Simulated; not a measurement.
We consider Si3Ru2 (Pbcn, No. 60), described by LDA (PAW).

Numerical settings: plane-wave cutoff 520 eV, 4×4×6 k mesh (along the axes of the cell as run), Fermi–Dirac smearing 0.01 eV, no spin polarisation, scalar-relativistic PAW data made under PBE.

Cell (relaxed at this level):

Ru$_{2}$Si$_{3}$ is taken in the orthorhombic space group Pbcn (No. 60), Pearson symbol oP40. Lattice parameters: a = 10.9653 Å, b = 8.8849 Å, c = 5.4878 Å, α = β = γ = 90.00°. Si1 on 8d is coordinated by 4 Ru at 2.300–2.433 Å and 1 Ru at 3.073 Å (no clear gap to further neighbours). Si2 on 8d sees 5 Ru at 2.350–2.579 Å. Ru1 on 8d is surrounded by 7 Si at 2.334–2.498 Å and 1 Si at 3.073 Å and 2 Ru at 2.962 Å. Si3 on 8d is surrounded by 2 Ru at 2.334–2.357 Å and 2 Ru at 2.480–2.498 Å and 1 Ru at 2.711 Å. Ru2 on 4c has 4 Si at 2.357–2.379 Å and 2 Si at 2.579 Å and 2 Si at 2.711 Å and 2 Ru at 2.837 Å. Ru3 on 4c is surrounded by 6 Si at 2.300–2.433 Å. (Neighbours: up to the widest gap in distance over summed covalent radii, below 1.35, at either atom; cation-cation and far metal-metal contacts left out.)

Q: Estimate the band gap that the calculation returns.

A: 
- band gap: 0.53 eV

Spin–orbit coupling is not included.

The computed numbers hold no vibrational or temperature effects.

Computing time: very roughly 10 core-minutes.
